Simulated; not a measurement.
# Worked example: self-consistent single point of NaMoO₂ (R3m, 4 atoms in the cell) in the unnamed code

Method: LDA (PW92), default PAW files made with PBE (plane waves; the unnamed code).

Input as run:

Unnamed-code input:
```yaml
crystal:
  lattice:
    - [1.60869100, 0.92877800, 5.19322000]
    - [-1.60869100, 0.92877800, 5.19322000]
    - [0.00000000, -1.85755700, 5.19322000]
  atoms:
    - { symbol: Na, position: [0.50320900, 0.50320900, 0.50320900] }
    - { symbol: Mo, position: [0.00000000, 0.00000000, 0.00000000], spin: 2.0 }
    - { symbol: O, position: [0.26509900, 0.26509900, 0.26509900] }
    - { symbol: O, position: [0.73490100, 0.73490100, 0.73490100] }
basis:
  ecutwfc: 420.0
kpoints:
  mp_grid:
    grid: [9, 9, 9]
hamiltonian:
  xc: lda
  pseudopotentials:
    kind: paw
magnetization:
  spin_polarized: true
scf:
  occupations:
    method: fermi_dirac
    width: 0.05
output:
  forces: true
  eigenvalues: true
  stress: true
```

Output (repeated stretches shortened):

```
WARN dft: RAYON_NUM_THREADS=1 ignored (pool sized by the plan → 1); use --threads N
basis.fft_grid_basis auto: the FFT boxes are laid along the combinations [[1, 0, -1], [0, 1, -1], [0, 0, 1]] of the cell's own vectors, 3.217, 3.217 and 5.515 …
Pseudopotentials: kind: paw
Pseudopotential: Na, paw, valence charge 9
Pseudopotential: Mo, paw, valence charge 14
Pseudopotential: O, paw, valence charge 6
Crystal: 4 atoms, lattice volume = 46.556 Å³
Basis set: ecut = 420 eV, 923 PW (Γ), FFT grids on a1−a3, a2−a3, a3
Bands: 23, of which v1, the nominal top of the filled ones, is band 18 counted from 1 (17 counted from 0)
Symmetry: 6 space group operations
Space group: R3m (ITA 160), of the structure as read, at distance tolerance 3.6e-5 Å
Magnetic group: BNS 160.65 (UNI 1295), of the structure as read, at distance tolerance 3.6e-5 Å
k-points: 85 of 729 (time reversal used)
PAW frozen core: Na, regenerated for the run's functional, and the local potential with it
PAW frozen core: Mo, regenerated for the run's functional, and the local potential with it
PAW frozen core: O, regenerated for the run's functional, and the local potential with it
Initial density: superposition of atomic densities (chi_scale 0.1, normalization cell, long waves kept (reshape's long-wave potential 0.17 eV rms))
Starting moments: Σ|m| = 2 μB on 1 of 4 sites
Initial wavefunctions: pseudopotential atomic-orbital guess
Eigensolver: davidson
Functional: x = slater, c = lda
SCF iter   1: F=—  HF=-7423.307763 eV  |F-HF|=—  |Δ(HF+E_count)|=         —  Δρ=7.74e-2 (↑7.74e-2 ↓4.21e-2)  dr2=8.58e0  dr2_m=5.79e-1  M=0.360 μB ∫|m|=0.370 μB  β_m=0.30  ethr=3.10e-3  ⟨swp⟩=5.5  Hψ=15175  notcnv=0
Mixer restart at iter 1: flushing history
all-band conjugate gradients solve this SCF's bands
preconditioner: auto → Kerker (q_TF=auto, 2.602 Å⁻¹)
spin=Collinear: Kerker preconditioning applied to the charge; magnetization (m = ρ↑ − ρ↓) channel mixes plain (no charge-response kernel on spin).
SCF iter   2: F=—  HF=-7422.489256 eV  |F-HF|=—  |Δ(HF+E_count)|=   8.19e-1  Δρ=5.56e-2 (↑5.56e-2 ↓3.03e-2)  dr2=5.17e0  dr2_m=2.99e-1  M=0.331 μB ∫|m|=0.335 μB  β_m=0.65  ethr=3.10e-3  ⟨swp⟩=2.7  Hψ=8166  notcnv=0
SCF iter   3: F=—  HF=-7420.949258 eV  |F-HF|=—  |Δ(HF+E_count)|=    1.54e0  Δρ=9.86e-3 (↑9.86e-3 ↓9.65e-3)  dr2=4.40e-1  dr2_m=9.19e-3  M=0.063 μB ∫|m|=0.064 μB  β_m=0.80  ethr=3.10e-3  ⟨swp⟩=3.1  Hψ=8817  notcnv=0
   [... lines left out ...]
SCF iter  11: F=—  HF=-7420.855489 eV  |F-HF|=—  |Δ(HF+E_count)|=   2.28e-7  Δρ=1.17e-5 (↑1.17e-5 ↓1.08e-5)  dr2=2.00e-7  dr2_m=1.93e-9  M=0.000 μB ∫|m|=0.000 μB  β_m=0.92  ethr=3.71e-9  ⟨swp⟩=2.0  Hψ=6613  notcnv=0
SCF iter  12: F=—  HF=-7420.855489 eV  |F-HF|=—  |Δ(HF+E_count)|=   1.98e-8  Δρ=2.60e-6 (↑2.60e-6 ↓2.11e-6)  dr2=8.92e-9  dr2_m=1.14e-9  M=0.000 μB ∫|m|=0.000 μB  β_m=0.96  ethr=5.72e-10  ⟨swp⟩=2.3  Hψ=6507  notcnv=0
SCF iter  13: F=—  HF=-7420.855489 eV  |F-HF|=—  |Δ(HF+E_count)|=   1.45e-9  Δρ=7.51e-7 (↑7.12e-7 ↓7.51e-7)  dr2=8.97e-10  dr2_m=4.93e-11  M=0.000 μB ∫|m|=0.000 μB  β_m=0.98  ethr=2.55e-11  ⟨swp⟩=2.1  Hψ=5537  notcnv=0
SCF iter  14: F=-7420.855489 eV  HF=-7420.855489 eV  |F-HF|=9.82e-11  |Δ(HF+E_count)|=  4.37e-11  Δρ=2.23e-7 (↑2.23e-7 ↓2.15e-7)  dr2=1.16e-10  dr2_m=1.09e-12  M=0.000 μB ∫|m|=0.000 μB  ethr=2.56e-12  ⟨swp⟩=1.0  Hψ=9752  notcnv=0
SCF 1 converged in 14 iterations: F = -7420.855489 eV  dr2 = 1.16e-10
WARN: the starting moments were not kept: the SCF closed with an absolute magnetisation of 2.6e-6 μB, where they sum to 2 μB in size (1 site) …
SCF converged after 14 iterations
Magnetization: 0.0000 μB (17.5000 up, 17.5000 down)
Absolute magnetization: 0.0000 μB (∫|ρ↑−ρ↓|, with the PAW one-centre terms)
Spin contamination: 0.0000 ħ² per cell (⟨S²⟩ above its minimum at these occupations)
Per-site moments (μB) at R_I (Å): [(-7.002654356408359e-9, 0.9806252390780239), (1.260503677349475e-6, 0.8828491843982066), (2.370016320687606e-7, 0.8828491843982066), (2.4256607151117763e-7, 0.8828491843982066)]
Free energy (F): -7420.855489 eV
Harris-Foulkes:  -7420.855489 eV  (|F-HF|=9.82e-11)
Internal energy: -7420.836774 eV  (E = F + TS)
E sigma→0 (E₀):  -7420.846131 eV
Entropy (-TS):   -0.018715 eV (-4.679 meV/atom)
Fermi energy:    12.206464 eV
--- Per-component energies (eV) ---
  E_band       = -316.830252
  E_kinetic    = 907.571009
  E_local      = -2761.775561  (includes V_loc(G=0)·N_el)
  E_nonlocal   = 364.917796
  E_hartree    = 947.675153
  E_xc         = -364.039640
  E_vxc        = -462.777987  (∫ρ·V_xc dr)
  E_paw        = -3627.569966  (= ΣΔE_a)
  E_vpaw       = -260.120766  (= ΣTr[D̂ρ^β])
  E_aug_tail   = 0.004911  (compensation charges beyond the density's cutoff)
  E_ewald      = -2888.428024
  E_core_change = 0.807549  (= ΣΔE_core)
  E_smearing   = -0.018715  (= −TS)
  E_closure    = 0.000000  (closes the sum)
  Σ components = -7420.855489   (vs F -7420.855489, Δ=0.00e0)
   [... lines left out ...]
--- Stress (GPa, compression-positive) ---
      -23.529482       0.000000      -0.000000
        0.000000     -23.529482      -0.000001
       -0.000000      -0.000001       0.796812
  P = ⅓ Tr σ = -15.4207 GPa (-154.207 kbar)
  The stress holds the Pulay correction. Without it, at fixed plane waves, as pw.x and ABINIT print it: P = -16.1298 GPa
--- Band table (eV; the first three rows and the last of 170) ---
  k-point 0 ↑: bands = ["-49.8777", "-39.6113", "-23.9624", "-23.9624", "-23.8898", "-12.2047", "-12.0758", "-12.0758", "-8.1342", "-6.7426", "4.3255", "5.0238", "5.0238", "7.8956", "7.9385", "7.9385", "11.2339", "11.2339", "12.5604", "13.5350", [...]
  k-point 1 ↑: bands = ["-49.8735", "-39.6100", "-24.0118", "-23.9724", "-23.8793", "-12.1987", "-12.0967", "-12.0795", "-8.0065", "-6.8199", "4.5114", "5.0295", "5.1356", "7.3595", "7.7351", "7.9586", "11.3099", "11.4984", "12.6440", "13.8966", [...]
  k-point 2 ↑: bands = ["-49.8628", "-39.6067", "-24.1350", "-23.9977", "-23.8526", "-12.1835", "-12.1474", "-12.0888", "-7.7003", "-6.9893", "4.8023", "5.2877", "5.3968", "6.2838", "7.3716", "7.9760", "11.3565", "12.0158", "12.6544", "14.0882", [...]
  k-point 84 ↓: bands = ["-49.8735", "-39.6101", "-24.0119", "-23.9724", "-23.8788", "-12.2181", "-12.0958", "-12.0796", "-7.8375", "-6.9891", "4.8663", "5.1736", "5.2285", "7.0498", "7.3894", "7.6635", "11.2763", "11.5144", "12.4546", "14.4501", [...]
```

The run converged in 14 iterations.

The starting cell comes from a database of computed structures (which also holds hypothetical and non-ambient phases and stackings), without a prior relaxation at this level. Its lattice was rescaled by up to half a per cent. One atom was moved a little off its site on purpose. The starting moments vanished: the run ended non-magnetic. The program warned that a starting moment was not kept. With a pressure of about -15 GPa the cell is away from its equilibrium volume at this level. The unnamed code's pressure includes its estimate of the finite-basis (Pulay) stress. Without the estimate this run gives -16.13 GPa.
